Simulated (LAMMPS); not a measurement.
Melts of CdTe (started from zinc blende) cooled from 2020 K to 300 K at several rates, at zero pressure in periodic cells of only 64 atoms. With one such small sample per rate, small differences between the rows may be scatter between samples rather than an effect of the rate.

Level of theory: classical MD, pair style bop, file CdZnTe_v2.bop.table (LAMMPS).

```tsv
cooling rate (K/s)	state	density	coordination number of Cd by Te	rough cost
3e+12	glass	6.08 g/cm³ (one sample)	3.78 (counted to 3.42 Å)	27 core-minutes
1e+13	glass	6.24 g/cm³ (one sample)	3.88 (counted to 3.50 Å)	8 core-minutes
1e+14	glass	6.32 g/cm³ (one sample)	3.72 (counted to 3.46 Å)	4 core-minutes
```

Costs are rough and include melting and analysis.

Caution: the real compound melts congruently only under the pressure of its own vapour and loses its more volatile element when open.
